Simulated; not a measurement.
Functionals compared on the 1x1 (100) surface of rock-salt TiC (cut with top plane C + Ti), in the program (plane waves, PAW). The structure was relaxed with PBE; the other rows are single points on it. Cutoff 420 eV (500 eV for r2SCAN).

Model: 32-atom slab, 6.6 Å thick at the start (thin: gaps and levels are the slab's own), 5x5x1 mesh, Fermi-Dirac 0.1 eV, dipole correction, 16 atoms held, the rest relaxed; held to the start's symmetry, so lower structures may exist; no spin, no spin-orbit, no U. These notes are the PBE run's.

```
functional  work function of the top face (eV)  rough cost of the single point
----------  ----------------------------------  ------------------------------
PBE                                       4.45                               –
RPBE                                       ___         roughly 50 core-seconds
r2SCAN                                    4.51   very roughly 100 core-seconds
```

What belongs in the gaps?


- RPBE, work function of the top face (eV): 4.29

The program is an electronic-structure code.
